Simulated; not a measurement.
The reference is MgSe in the rock salt structure (space group Fm-3m, No. 225; a = 5.450 Å). Axes: x, y, z lie along the cube axes.

Calculations: PBEsol (PAW; 420 eV plane waves; no SOC).

Strains are applied to the cell and any free atomic positions relax; under biaxial strain the out-of-plane vector relaxes too.

One change was made to it. Results:

The valence-band top at Γ (three highest levels, from the VBM) changes from 0.00, 0.00, 0.00 eV to 0.00, -0.29, -0.29 eV; the energy increases by 7.1 meV/atom; the smallest direct gap decreases by 0.40 eV (2.50 eV → 2.10 eV).

Question: What was done to the base?
(A) biaxial strain +0.83 %, plane normal [111], relaxed out of plane
(B) biaxial strain +2.08 %, plane normal [111], relaxed out of plane
(C) biaxial strain +1.25 %, plane normal [111], relaxed out of plane
(D) biaxial strain −2.50 %, plane normal [111], relaxed out of plane
(E) biaxial strain +1.67 %, plane normal [111], relaxed out of plane

Answer: B, biaxial strain +2.08 %, plane normal [111], relaxed out of plane. For comparison, the valence-band top at Γ in the other runs: biaxial strain +1.67 %, plane normal [111], relaxed out of plane gives 0.00, -0.24, -0.24 eV; biaxial strain +0.83 %, plane normal [111], relaxed out of plane gives 0.00, -0.12, -0.12 eV; biaxial strain −2.50 %, plane normal [111], relaxed out of plane gives 0.00, 0.00, -0.42 eV; biaxial strain +1.25 %, plane normal [111], relaxed out of plane gives 0.00, -0.18, -0.18 eV.

No phonon test of stability was made.
